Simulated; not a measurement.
Surface: beta-cristobalite SiO2(100) with geminal silanols, 2x2 cell, lowest Si atoms H-capped and held; cell 10.3 x 10.3 Å; in-plane lattice constant set by hand; about 5 Å thick over its heavy atoms, 20 atoms held. Calculation: PBE-D3(BJ) (plane waves to 420 eV, PAW). Sampling: 1x1x1 k points. The slab states were run without spin polarisation. A thicker slab, a larger cell or a denser mesh can move such energies by a tenth of an eV or more. Energies are static: no zero-point or thermal part. Relaxed states are local minima reached from one prepared geometry each.

One BDMAS a cell is brought to beta-cristobalite SiO2(100) with geminal silanols. Relaxed result near the molecule:

```
atom     x (Å)   y (Å)   z (Å)
------  ------  ------  ------
Si(1)    0.167   5.506   5.760
O(15)    0.549   6.836   4.880
O(36)    1.529  -0.011   6.563
H(37)    1.442   9.543   7.149
O(38)   -1.022   0.686   6.830
O(40)    1.529   5.107   6.565
H(41)    1.430   4.642   7.492
O(42)   -1.017   5.854   6.827
H(43)   -1.956   5.653   6.614
O(44)    4.131   0.689   6.821
H(45)    3.193   0.461   6.614
O(50)    4.044   5.889   6.758
H(51)    3.108   5.600   6.559
Si(a0)   1.778   5.241  10.069
N(a1)    1.361   3.942   8.926
C(a2)    2.314   2.823   8.847
H(a3)    3.333   3.206   8.715
H(a4)    2.290   2.185   9.748
H(a5)    2.073   2.193   7.982
C(a6)   -0.029   3.464   9.035
H(a7)   -0.196   2.900   9.970
H(a8)   -0.716   4.319   9.003
H(a9)   -0.271   2.801   8.192
N(a10)   1.094   6.771   9.717
C(a11)   1.688   7.670   8.742
H(a12)   1.753   8.692   9.161
H(a13)   2.699   7.342   8.468
H(a14)   1.087   7.699   7.812
C(a15)  -0.256   7.146  10.112
H(a16)  -0.267   8.172  10.520
H(a17)  -0.953   7.107   9.257
H(a18)  -0.624   6.469  10.894
H(a19)   3.262   5.342   9.993
H(a20)   1.269   4.840  11.421
```

What is the adsorption energy against the free BDMAS and the slab before, and how much of it is dispersion?

-0.90 eV (negative: bound); the D3 term gives -0.56 eV of it. Hydrogen-bond contacts: N(a1)...H(41) 1.60 Å.

Here BDMAS is SiH2(NMe2)2. The cristobalite slab is an idealised model of a hydroxylated silica surface, not a relaxed bulk phase.
